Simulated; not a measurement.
# Element substitutions in Si

The reference is Si (space group Ia-3, No. 206).

```yaml
crystal:
  lattice:
    - [-3.32932, 3.32932, 3.32932]
    - [3.32932, -3.32932, 3.32932]
    - [3.32932, 3.32932, -3.32932]
  atoms:
    - { symbol: Si, position: [0.20295, 0.20295, 0.20295] }
    - { symbol: Si, position: [0.50000, 0.00000, 0.29705] }
    - { symbol: Si, position: [0.29705, 0.50000, 0.00000] }
    - { symbol: Si, position: [0.00000, 0.29705, 0.50000] }
    - { symbol: Si, position: [0.79705, 0.79705, 0.79705] }
    - { symbol: Si, position: [0.50000, 0.00000, 0.70295] }
    - { symbol: Si, position: [0.70295, 0.50000, 0.00000] }
    - { symbol: Si, position: [0.00000, 0.70295, 0.50000] }
```

Each row replaces one element on all its sites; cell and atoms are relaxed.

The values are results of Kohn–Sham DFT with the PBE functional, run with PAW and 420 eV plane waves, scalar-relativistic without spin-orbit coupling, not measurements.

```csv
change,shortest interatomic distance,density
base,2.341 Å,2.53 g/cm³
Si → Pb,3.067 Å,8.74 g/cm³
Si → Pt,2.465 Å,15.56 g/cm³
Si → Cu,2.259 Å,6.59 g/cm³
```

No phonon test of stability was made. As relaxed here, Pb, Pt and Cu are hypothetical phases, not in the database extracts checked. The final runs are not spin-polarised. Pt lies near a magnetic instability that expansion can trigger; it was not tested. Pt has a high density of states at the Fermi level and may be magnetic at this level. This is not the structure that Si has at room temperature and ambient pressure.
